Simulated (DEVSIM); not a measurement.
Structure: TiN/SiO2/p-Si capacitor, at 300 K.

| layer (left to right) | material | thickness (nm) | Na (cm⁻³) |
|---|---|---|---|
| 1 | SiO2 | 12.0 | - |
| 2 | Si | 4200 | 9.5e14 |

Metal gate on the left, work function 4.7 eV. Fixed charge at the semiconductor interface 2.4e12 cm⁻² (in units of +e); no interface traps.

Constants are typed, rounded textbook-type inputs, not results; the design itself was drawn at random and stands for no fabricated device. Values at 300 K.

```csv
parameter,SiO2,Si
gap (eV),9,1.124
affinity (eV),0.9,4.05
permittivity,3.9,11.7
Nc (cm⁻³),-,2.86e19
Nv (cm⁻³),-,3.1e19
```

Model (solved in DEVSIM): 1D Poisson equation in equilibrium, Boltzmann statistics, complete ionisation; no quantum confinement or tunnelling. Metal contacts follow the ideal Schottky-Mott rule: no Fermi-level pinning, no interface dipoles.

Task: Give the band bending (positive: bands bend down) and minority sheet density.

Result: 
```tsv
Vg (V)	ψs (V)	minority carriers (cm⁻²)
-3.4	-0.263	< 1e8
-3.1	-0.252	< 1e8
-2.8	-0.239	< 1e8
-2.5	-0.223	< 1e8
-2.2	-0.198	< 1e8
-1.9	-0.156	< 1e8
-1.6	-0.043	< 1e8
-1.3	0.215	< 1e8
-1	0.499	< 1e8
-0.7	0.715	1.4e11
-0.4	0.775	5.7e11
-0.1	0.804	1.1e12
0.2	0.823	1.6e12
0.5	0.837	2.1e12
0.8	0.848	2.6e12
```
